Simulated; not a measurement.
Input for Zr 3C with intrinsic stacking, 8 layers (in a parent form that need not be the stable one):

Input:
```yaml
crystal:
  lattice:
    - [3.20319369, 0.000000029, -0.000000019]
    - [-1.60159687, 2.774047097, -0.000000026]
    - [-0.000000126, -0.000000272, 20.923173779]
  atoms:
    - { symbol: Zr, position: [0.0, 0.0, 0.0] }
    - { symbol: Zr, position: [0.3333333, 0.6666667, 0.125] }
    - { symbol: Zr, position: [0.6666667, 1.3333333, 0.25] }
    - { symbol: Zr, position: [0.0, 0.0, 0.375] }
    - { symbol: Zr, position: [0.3333333, 0.6666667, 0.5] }
    - { symbol: Zr, position: [0.6666667, 1.3333333, 0.625] }
    - { symbol: Zr, position: [0.0, 0.0, 0.75] }
    - { symbol: Zr, position: [0.3333333, 0.6666667, 0.875] }
basis:
  ecutwfc: 420
  ecutrho_ratio: 4
  xc_grid: 2
kpoints:
  mp_grid: { grid: [27, 27, 6] }
hamiltonian:
  xc: pbe
  dispersion: none
  pseudopotentials: { kind: paw }
scf:
  n_extra_bands: 20
  occupations: { method: fermi_dirac, width: 0.1 }
output:
  forces: true
  stress: true
relax:
  f_tol: 0.01
  max_steps: 60
  cell: { fix: [a, b, gamma], stress_tol: 0.03 }
```

Computed with PBE (plane waves to 420 eV, PAW). Scalar-relativistic, without spin–orbit coupling. Its k-point mesh 27×27×6, Fermi–Dirac width 0.1 eV.

Question: What does the end of the output print (band table and long remarks left out, numbers rounded to eight decimals)?

Answer: 
```
SCF converged after 7 iterations
Free energy (F): -33470.602142 eV
Harris-Foulkes:  -33470.602142 eV  (|F-HF|=0.00e0)
Internal energy: -33470.224403 eV  (E = F + TS)
E sigma→0 (E₀):  -33470.413273 eV
Entropy (-TS):   -0.377739 eV (-47.217 meV/atom)
Fermi energy:    13.933520 eV
--- Per-component energies (eV) ---
  E_band       = -769.759285
  E_kinetic    = 2662.226723
  E_local      = -5008.225005  (includes V_loc(G=0)·N_el)
  E_nonlocal   = 644.829059
  E_hartree    = 1550.714523
  E_xc         = -1291.644857
  E_vxc        = -1525.292980  (∫ρ·V_xc dr)
  E_paw        = -23633.195457  (= ΣΔE_a)
  E_vpaw       = -644.726326  (= ΣTr[D̂ρ^β])
  E_aug_tail   = 0.000197  (compensation charges beyond the density's cutoff)
  E_ewald      = -8394.929586
  E_smearing   = -0.377739  (= −TS)
  E_closure    = 0.000000  (closes the sum)
  Σ components = -33470.602142   (vs F -33470.602142, Δ=0.00e0)
--- Forces (eV/Å), atoms counted from 1 ---
  atom   1  Zr     0.00000000     0.00000000    -0.00018333
  atom   2  Zr     0.00000000     0.00000000    -0.00022601
  atom   3  Zr    0.00000000    0.00000000     0.00023865
  atom   4  Zr    0.00000000    0.00000000     0.00007193
  atom   5  Zr     0.00000000     0.00000000    -0.00007193
  atom   6  Zr     0.00000000     0.00000000    -0.00023865
  atom   7  Zr    0.00000000    0.00000000     0.00022601
  atom   8  Zr    0.00000000    0.00000000     0.00018333
  max |Σ_I F_I| component: 1.90e-17 eV/Å
--- Stress (GPa, compression-positive) ---
        0.387886      0.000000       0.000000
       0.000000       0.387886       0.000000
        0.000000       0.000000      -0.001021
  P = ⅓ Tr σ = 0.2583 GPa (2.583 kbar)
--- Relaxed structure (3 steps of the walk, 3 accepted, 1 SCFs on fresh bases) ---
  F+E_penalty+E_count = -33470.60214212 eV   max|allowed force component| = 2.386e-4 eV/Å   (the final SCF, on the basis selected at the relaxed cell)
  cell:  # Å, volume = 185.8915 Å³
    - [3.20319369, 2.89337567e-8, 0.0]
    - [-1.60159687, 2.77404710, 0.0]
    - [0.0, -2.12079629e-9, 20.92003742]
  atoms:
    - { symbol: Zr, position: [0.0, 0.0, 0.00032885] }
    - { symbol: Zr, position: [0.33333333, 0.66666667, 0.12502423] }
    - { symbol: Zr, position: [0.66666667, 1.33333333, 0.24994727] }
    - { symbol: Zr, position: [0.0, 0.0, 0.37492937] }
    - { symbol: Zr, position: [0.33333333, 0.66666667, 0.50007063] }
    - { symbol: Zr, position: [0.66666667, 1.33333333, 0.62505273] }
    - { symbol: Zr, position: [0.0, 0.0, 0.74997577] }
    - { symbol: Zr, position: [0.33333333, 0.66666667, 0.87467115] }
```

Cost: roughly 7 core-minutes.
